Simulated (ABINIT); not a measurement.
## Worked example: self-consistent single point of ZrC (I4mm, 2 atoms in the cell) in ABINIT

Method: PBE, PAW (JTH v2.0 PBE PAW) (plane waves; ABINIT).

This input was run:

```
# ZrC, JTH v2.0 PBE PAW
pp_dirpath "./"
pseudos "Zr.GGA_PBE-JTH.xml, C.GGA_PBE-JTH.xml"
acell 3*1.0
rprim
         0.0000000000    4.4541789620    4.4541789620
         4.4541789620    0.0000000000    4.4541789620
         4.4541789620    4.4541789620   -0.0000000000
natom 2
ntypat 2
znucl 40 6
typat 1 2
xcart
         2.3570500000    2.3570500000    0.0499977446
         2.3570500000    2.3570500000    2.3570500000
      Angstrom
ecut 21 Ha
pawecutdg 42 Ha
occopt 3
tsmear 0.00367493
nband 13
kptopt 1
ngkpt 6 6 6
nshiftk 1
shiftk 0 0 0
nstep 50
tolvrs 1.0e-12
prtwf 0
prtden 0
enunit 1
```

Output, abridged:

```
 Symmetries : space group I4 m m (#107); Bravais tI (body-center tetrag.)

 -outvars: echo values of preprocessed input variables --------
            acell      1.0000000000E+00  1.0000000000E+00  1.0000000000E+00 Bohr
             ecut      2.10000000E+01 Hartree
           enunit           1
              ixc     -101130
         kptrlatt        6    0    0      0    6    0      0    0    6
          kptrlen      3.77949618E+01
            natom           2
            nband          13
            ngfft          27      27      27
          ngfftdg          40      40      40
             nkpt          30
            nstep          50
             nsym           8
           ntypat           2
           occopt           3
        pawecutdg      4.20000000E+01 Hartree
            rprim      0.0000000000E+00  4.4541789620E+00  4.4541789620E+00
                       4.4541789620E+00  0.0000000000E+00  4.4541789620E+00
                       4.4541789620E+00  4.4541789620E+00 -0.0000000000E+00
          spgroup         107
           tolvrs      1.00000000E-12
           tsmear      3.67493000E-03 Hartree
            typat      1  2
           useylm           1
             xred      1.0606000046E-02  1.0606000046E-02  9.8939400434E-01
                       5.0000000219E-01  5.0000000219E-01  5.0000000219E-01
            znucl       40.00000    6.00000

== DATASET  1 ==================================================================

 Real(R)+Recip(G) space primitive vectors, cartesian coordinates (Bohr,Bohr^-1):
 R(1)=  0.0000000  4.4541790  4.4541790  G(1)= -0.1122541  0.1122541  0.1122541
 R(2)=  4.4541790  0.0000000  4.4541790  G(2)=  0.1122541 -0.1122541  0.1122541
 R(3)=  4.4541790  4.4541790  0.0000000  G(3)=  0.1122541  0.1122541 -0.1122541
 Unit cell volume ucvol=  1.7673924E+02 bohr^3
 Angles (23,13,12)=  6.00000000E+01  6.00000000E+01  6.00000000E+01 degrees

 Coarse grid specifications (used for wave-functions):

 getcut: wavevector=  0.0000  0.0000  0.0000  ngfft=  27  27  27
         ecut(hartree)=     21.000   => boxcut(ratio)=   2.00381

 Fine grid specifications (used for densities):

 getcut: wavevector=  0.0000  0.0000  0.0000  ngfft=  40  40  40
         ecut(hartree)=     42.000   => boxcut(ratio)=   2.17664

   3.19578956E+02                                ecore*ucvol(ha*bohr**3)

_setup2: Arith. and geom. avg. npw (full set) are     811.181     811.142

--- !BeginCycle
solver: {iscf: 17, nstep: 50, nline: 4, wfoptalg: 10, }
tolerances: {tolvrs: 1.00E-12, }
...

     iter   Etot(hartree)      deltaE(h)  residm     nres2
 ETOT  1  -53.359966920141    -5.336E+01 5.025E-01 4.379E+01
 ETOT  2  -53.355142010383     4.825E-03 7.032E-02 1.920E+01
 ETOT  3  -53.320170120519     3.497E-02 4.695E-03 7.884E-01
 ETOT  4  -53.320434773464    -2.647E-04 3.516E-03 5.570E-02
 ETOT  5  -53.320326034876     1.087E-04 9.131E-05 1.672E-03
 ETOT  6  -53.320328773267    -2.738E-06 4.999E-05 4.102E-05
 ETOT  7  -53.320328792715    -1.945E-08 9.275E-06 1.129E-05
 ETOT  8  -53.320328794096    -1.381E-09 6.467E-05 3.178E-07
 ETOT  9  -53.320328794125    -2.817E-11 9.730E-06 3.160E-08
 ETOT 10  -53.320328794128    -3.666E-12 3.818E-05 8.532E-11
 ETOT 11  -53.320328794141    -1.266E-11 8.623E-06 1.915E-11
 ETOT 12  -53.320328794143    -2.117E-12 2.938E-05 9.806E-13

 At SCF step   12       nres2   =  9.81E-13 < tolvrs=  1.00E-12 =>converged.

 Cartesian components of stress tensor (hartree/bohr^3)
  sigma(1 1)=  2.99396791E-05  sigma(3 2)=  0.00000000E+00
  sigma(2 2)=  2.99396791E-05  sigma(3 1)=  0.00000000E+00
  sigma(3 3)=  1.36616033E-05  sigma(2 1)=  0.00000000E+00

 ----iterations are completed or convergence reached----

 reduced coordinates (array xred) for    2 atoms
       0.010606000046      0.010606000046      0.989394004336
       0.500000002191      0.500000002191      0.500000002191
 cartesian forces (eV/Angstrom) at end:
    1      0.00000000000000    -0.00000000000000    -0.30204111134791
    2     -0.00000000000000     0.00000000000000     0.30204111134791
 frms,max,avg= 1.7438352E-01 3.0204111E-01   0.000E+00  0.000E+00  1.425E-04 e/A
 length scales=  1.000000000000  1.000000000000  1.000000000000 bohr
              =  0.529177208590  0.529177208590  0.529177208590 angstroms
 Fermi (or HOMO) energy (eV) =  11.49787   Average Vxc (eV)= -12.16135
 Eigenvalues (   eV  ) for nkpt=  30  k points:
 kpt#   1, nband= 13, wtk=  0.00463, kpt=  0.0000  0.0000  0.0000 (reduced coord)
 -36.63417  -14.35009  -14.35009  -14.34828    0.24677   12.23769   12.23769   12.38619
  12.60614   12.83570   12.83570   14.30238   14.39649
 prteigrs : prtvol=0 or 1, do not print more k-points.

--- !EnergyTerms
comment             : Components of total free energy in Hartree
kinetic             :  1.53909135771804E+01
hartree             :  7.00190528947200E+00
xc                  : -8.94238254767509E+00
Ewald energy        : -4.70401895844100E+01
psp_core            :  1.80819469642796E+00
local_psp           : -3.33394253336722E+01
spherical_terms     :  1.18010980430686E+01
internal            : -5.33198858596084E+01
'-kT*entropy'       : -4.43218735661102E-04
total_energy        : -5.33203290783441E+01
total_energy_eV     : -1.45091994209234E+03
...

-Cartesian components of stress tensor (GPa)         [Pressure= -7.2122E-01 GPa]
- sigma(1 1)=  8.80855621E-01  sigma(3 2)=  0.00000000E+00
- sigma(2 2)=  8.80855621E-01  sigma(3 1)=  0.00000000E+00
- sigma(3 3)=  4.01938178E-01  sigma(2 1)=  0.00000000E+00

 Calculation completed.
```

The run converged in 12 iterations.

The starting cell has typed, rounded lattice constants, without a prior relaxation at this level. Its lattice was rescaled by up to half a per cent. One atom was moved a little off its site on purpose.

These are the values that this program gave, and no reference: the one-centre exchange-correlation terms come from a truncated expansion.
